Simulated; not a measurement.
ZrO2 (Pca2₁, No. 29) was calculated with dielectric-dependent PBEsol hybrid (PAW).

Settings: plane-wave cutoff 460 eV, 4×4×4 k mesh, Fermi–Dirac smearing 0.01 eV, scalar-relativistic PAW data made under PBE.

Cell (measured lattice):

Space group Pca2₁ (No. 29); a = 5.2600 Å, b = 5.0680 Å, c = 5.0770 Å, α = β = γ = 90.00°

| atom | site | symmetry | x | y | z |
|---|---|---|---|---|---|
| Zr | 4a | 1 | 0.0300 | 0.2670 | 0.2500 |
| O | 4a | 1 | 0.3610 | 0.0680 | 0.3940 |
| O | 4a | 1 | 0.2710 | 0.5370 | 0.0000 |

Task: Predict the band gap, smallest direct gap on the k points sampled and Γ–Γ gap.

Result: 
- band gap: 5.51 eV
- smallest direct gap on the k points sampled: 5.67 eV
- Γ–Γ gap: 6.11 eV

Note: cell and atoms aren't relaxed at this level (largest force component 0.21 eV/Å, pressure -4.0 GPa).

Spin–orbit coupling is not included.

Static lattice: no zero-point or thermal effects.

Cost on a shared machine: about 5 core-minutes (a rough figure).
